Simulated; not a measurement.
Bond-angle distributions (per cent of the angles at each element, bins of 10°) of a relaxed model of amorphous silicon (Si80) at 2.41 g/cm³. Level of theory: PBE, scalar-relativistic without spin-orbit coupling (plane waves to 420 eV, PAW).

It comes from a melt-quench run on a machine-learned potential (CHGNet), relaxed afterwards by DFT. The hot cell started wider than the set density and was brought back towards it in steps. It is the lowest in DFT energy of 4 quenches. It is a model cell: composition and starting density were chosen by hand, and all elements were melted together. No dispersion term was used. A short ab initio anneal came between quench and relaxation. Its density started from a set value of 2.40 and ended at 2.41 g/cm³. The simulated quench (nominally 58 K/ps over its main leg) is rapid and tends to freeze in more defects than a deposited or slowly cooled glass has. A cell of this size samples the disorder only roughly. Volume and shape were free in the relaxation. On a 2×2×2 Γ-centred mesh force components of up to 0.18 eV/Å stay, since the relaxation ran on one k-point at (1/4, 1/4, 1/4).

Bonds are counted up to Si-Si 2.74 Å.

| angle (°) | at Si |
|---|---|
| 50-60 | 3 |
| 60-70 | 2 |
| 70-80 | 4 |
| 80-90 | 9 |
| 90-100 | 19 |
| 100-110 | 21 |
| 110-120 | 21 |
| 120-130 | 12 |
| 130-140 | 5 |
| 140-150 | 3 |
| 150-160 | 1 |
| 160-170 | 1 |
| 170-180 | 0 |

They go with these counts of neighbours within the cut-offs, cation contacts included: Si mean 4.2, most often 4.
